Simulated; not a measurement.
Base system: BN in the h-BN type structure (space group P6_3/mmc, No. 194; a = 2.5064 Å, c = 6.6147 Å; layered, stacked along the Cartesian z axis). Axes: x lies along a and z along c of the hexagonal cell.

Level of theory: plane-wave PAW DFT at the PBE-D3(BJ) level (unnamed code 420 eV), scalar-relativistic without spin-orbit coupling.

Before the change:

```
Item                   Result
-------------------  --------
Smallest direct gap   4.64 eV
Pressure             0.00 GPa
```

It is then changed as follows: a pure shear with ε_yz = ε_zy = 0.0116, atoms relaxed at fixed cell.

Problem. What does the calculation give for the smallest direct gap after the change?

Solution. The smallest direct gap decreases by 0.105 eV, from 4.64 eV to 4.53 eV.

Problem. What does the calculation give for the pressure after the change?

Solution. The pressure (mean of the normal stresses, compression positive) hardly moves (0.00 GPa against -0.03 GPa).

The cells carry an imposed strain or load. Stability against distortions was not tested.
